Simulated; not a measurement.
**How far PBE and r2SCAN part for CdS, S → Pd**

The parent structure is CdS in the wurtzite structure (space group P6_3mc, No. 186; a = 4.197 Å, c = 6.830 Å).

(Cell as relaxed with PBE.)

Levels (PAW, earlier PAW set): PBE (420 eV, no SOC); r2SCAN (500 eV, no SOC).

Each level relaxes its own structure.

```csv
base,PBE,r2SCAN
volume per atom,26.04 Å³,25.41 Å³
lattice parameter a,4.197 Å,4.164 Å
band gap,1.11 eV,1.63 eV
```

One thing is altered: full substitution S → Pd; the structure is relaxed again.

```csv
quantity,PBE,r2SCAN
shortest interatomic distance,2.691 Å,2.650 Å
space group,P6_3/mmc (No. 194),P6_3/mmc (No. 194)
```

PBE's shortest interatomic distance lies 0.041 Å above r2SCAN's (1.5 %); the two agree on the space group. Neither level is exact; r2SCAN is the comparison here, not a measurement.

No phonon test of stability was made. As relaxed here, CdPd is a hypothetical phase, not in the database extracts checked. The final runs are not spin-polarised.
